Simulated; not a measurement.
**Response to strain in Li2FeS2**

Consider Li$_{2}$FeS$_{2}$ (space group P-3m1, No. 164; a = 3.7326 Å, c = 6.0381 Å; ferromagnetic; a cell from a computed database, its experimental status unchecked). Axes: x lies along a and z along c of the hexagonal cell.

Strains are applied to the cell and any free atomic positions relax.

The values are results of Kohn–Sham DFT with the PBEsol functional, run with PAW and 420 eV plane waves, spin-orbit coupling left out, not measurements.

Candidates:
(a) strain tensor (xx, yy, zz, yz, xz, xy) = (+1.16, +1.46, +0.48, −1.09, −0.93, −0.09) %
(b) strain tensor (xx, yy, zz, yz, xz, xy) = (−0.04, +1.71, +0.87, −0.81, −0.29, +0.71) %
(c) uniaxial strain ε_xx = +2.78 %
(d) uniaxial strain ε_zz = −5.94 %

Notes on the quantities. energy relative to the base: free energy F.

**Question.** Order them by energy relative to the base, highest first.

**Answer.** (d) uniaxial strain ε_zz = −5.94 % (+19 meV/atom), (a) strain tensor (xx, yy, zz, yz, xz, xy) = (+1.16, +1.46, +0.48, −1.09, −0.93, −0.09) % (+4.1 meV/atom), (c) uniaxial strain ε_xx = +2.78 % (+3.3 meV/atom), (b) strain tensor (xx, yy, zz, yz, xz, xy) = (−0.04, +1.71, +0.87, −0.81, −0.29, +0.71) % (+2.6 meV/atom)

The magnetic state is the one reached from the starting moments; the real material's order can differ, and small cells can't hold many antiferromagnetic ones. Without a gap, meshes like the base's 14×14×8 leave anisotropic stresses uncertain by several tenths of a GPa, and small strain energies with them. Stability against distortions was not tested.
